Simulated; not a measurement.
Start of a relaxation of (BAs)7/(ZnO)7 zinc blende (110) superlattice on ZnO (ZnO held in this type, which need not be the stable form):

```
CELL_PARAMETERS angstrom
      3.26561     0.00000     0.00000
      0.00000     4.61815     0.00000
      0.00000     0.00000    23.61464
ATOMIC_POSITIONS crystal
  B  0.00000 0.00000 0.00000
  As 0.50000 0.25000 0.00000
  B  0.50000 0.50000 0.07371
  As 0.00000 0.75000 0.07371
  B  0.00000 0.00000 0.14743
  As 0.50000 0.25000 0.14743
  B  0.50000 0.50000 0.22114
  As 0.00000 0.75000 0.22114
  B  0.00000 0.00000 0.29485
  As 0.50000 0.25000 0.29485
  B  0.50000 0.50000 0.36857
  As 0.00000 0.75000 0.36857
  B  0.00000 0.00000 0.44228
  As 0.50000 0.25000 0.44228
  Zn 0.50000 0.50000 0.51371
  O  0.00000 0.75000 0.51371
  Zn 0.00000 0.00000 0.58285
  O  0.50000 0.25000 0.58285
  Zn 0.50000 0.50000 0.65200
  O  0.00000 0.75000 0.65200
  Zn 0.00000 0.00000 0.72114
  O  0.50000 0.25000 0.72114
  Zn 0.50000 0.50000 0.79028
  O  0.00000 0.75000 0.79028
  Zn 0.00000 0.00000 0.85943
  O  0.50000 0.25000 0.85943
  Zn 0.50000 0.50000 0.92857
  O  0.00000 0.75000 0.92857
```

The numbers are results of PBE (plane waves to 420 eV, PAW), not measurements. No spin–orbit coupling. Its k-point mesh 7×5×1, Fermi–Dirac width 0.01 eV.

Held fixed: cell quantities a, b, angles; free forces relaxed under 0.02 eV/Å.

Problem. What does it relax into, and how much energy is released?

Solution. The energy falls by 3.550 eV, and the end has space group Pmm2, which the start had and the run cannot lower.

```
CELL_PARAMETERS angstrom
      3.26561     0.00000     0.00000
      0.00000     4.61815     0.00000
      0.00000     0.00000    23.56605
ATOMIC_POSITIONS crystal
  B  0.00000 0.94130 0.99431
  As 0.50000 0.19930 0.00401
  B  0.50000 0.43455 0.07651
  As 0.00000 0.69372 0.07239
  B  0.00000 0.93523 0.14697
  As 0.50000 0.19276 0.14857
  B  0.50000 0.43425 0.22114
  As 0.00000 0.69184 0.22114
  B  0.00000 0.93523 0.29531
  As 0.50000 0.19276 0.29371
  B  0.50000 0.43455 0.36577
  As 0.00000 0.69372 0.36990
  B  0.00000 0.94130 0.44798
  As 0.50000 0.19930 0.43827
  Zn 0.50000 0.53878 0.51280
  O  0.00000 0.80648 0.50555
  Zn 0.00000 0.06556 0.58132
  O  0.50000 0.31215 0.58414
  Zn 0.50000 0.56552 0.65299
  O  0.00000 0.81523 0.65011
  Zn 0.00000 0.06134 0.72114
  O  0.50000 0.31144 0.72114
  Zn 0.50000 0.56552 0.78929
  O  0.00000 0.81523 0.79218
  Zn 0.00000 0.06556 0.86096
  O  0.50000 0.31215 0.85814
  Zn 0.50000 0.53878 0.92948
  O  0.00000 0.80648 0.93673
```
